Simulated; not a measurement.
Start from CaF₂ in the fluorite structure (space group Fm-3m, No. 225; a = 5.420 Å). Axes: x, y, z lie along the cube axes.

Calculations: PBEsol, no spin-orbit coupling, earlier PAW set.

Before the change:

* **Pressure**: -0.01 GPa
* **Shortest interatomic distance**: 2.347 Å

Modification: tensor shear ε_xz = −2.23 % (engineering shear γ = -0.0446), atoms relaxed at fixed cell.

Q: Predict the new energy relative to the base, largest internal atomic displacement, pressure and shortest interatomic distance.

A: The energy grows by 2.7 meV/atom; the largest internal atomic displacement comes out as 0.016 Å; the pressure (mean of the normal stresses, compression positive) rises by 0.114 GPa (-0.01 GPa → 0.11 GPa); the shortest interatomic distance decreases by 0.025 Å to 2.322 Å.

The cells carry an imposed strain or load. No phonon test of stability was made.
